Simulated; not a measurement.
CsSnBr3 (Pm-3m, No. 221, 5 atoms in the cell; start mp-27214) was calculated with HSE06 (plane waves, PAW).

Numerical settings: plane-wave cutoff 500 eV, 6×6×6 k mesh, Fermi–Dirac smearing 0.05 eV, scalar-relativistic PAW data made under PBE.

Cell (relaxed with PBEsol):

CsSnBr₃ is taken in the cubic space group Pm-3m (No. 221), the cubic perovskite structure, Pearson symbol cP5. Lattice parameters: a = 5.7588 Å, b = 5.7588 Å, c = 5.7588 Å, α = 90.00°, β = 90.00°, γ = 90.00°. Cs on 1a has 12 Br at 4.072 Å (cuboctahedral). Sn on 1b is coordinated by 6 Br at 2.879 Å (octahedral). Br on 3c is coordinated by 2 Sn at 2.879 Å and 4 Cs at 4.072 Å (octahedral). (Neighbours: up to the widest gap in distance over summed covalent radii, below 1.35, at either atom; cation-cation and far metal-metal contacts left out.)

Question: Give the computed band gap.

Answer: 
- band gap = 0.65 eV (on the SCF k mesh)

Note: cell and atoms aren't relaxed at this level (pressure 1.2 GPa).

Spin–orbit coupling is not included.

The computed numbers hold no vibrational or temperature effects.

A start named mp-… is a Materials Project structure, which need not be a measured phase.

The program is a code for electronic structure.
